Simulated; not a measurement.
Ca: strain along the normal

Ca (fcc, Fm-3m, 40.599 Å³/atom at rest) under an equal strain ε in the (111) plane with the normal axis free, as in a coherent film. PBEsol in a plane-wave DFT program (PAW, default set), 420 eV, 21×21×21 Γ-centred mesh, Fermi-Dirac smearing 0.10 eV; ions are relaxed within the symmetry of each cell.

Here s stands for strain and y for normal strain.

```
strain (%)  normal strain (%)
----------  -----------------
-1.25                    0.46
-0.83                    0.31
-0.42                    0.19
0.00                     0.00
0.42                    -0.14
0.83                    -0.30
1.25                    -0.46
2.50                        ?
```

**Question.** Fit y against s with a straight line, and predict the withheld value at s = 2.50.

**Answer.** Means: s 0, y 0.009. About the means, the sum of products is -1.7949 and the sum of squares of s is 4.8556; the slope is their ratio. Least squares gives y = 0.009 - 0.3697·s. Residuals (row less fit): -0.011, -0.006, 0.026, -0.009, 0.006, -0.002, -0.007; standard error 0.014 (degrees of freedom: 5). The slope, -0.37 ± 0.01, is the elastic response of the normal axis. At the withheld row, y = 0.009 - 0.3697 × 2.50 = -0.915%. The calculation gives -0.97%, 0.055% below the prediction (3.8 % of the range of y with the withheld value included). The row lies outside the fitted rows, so this is an extrapolation. From the scatter of the fitted rows alone, a prediction at this place has a standard error of 0.022%, so the miss is 2.5 times that.

The slope isn't constant along the series: it is steeper between the last fitted row and the withheld one. In a metal these values are sensitive to mesh and smearing; energies are taken to zero smearing, stresses follow the free energy. Rows are the converged runs of the series near zero and its far end; series whose fitted rows scatter by over a few per cent of the range, as at a crossing or softening among them, aren't shown in this form. Most that stay on the fit to the last digits aren't either.
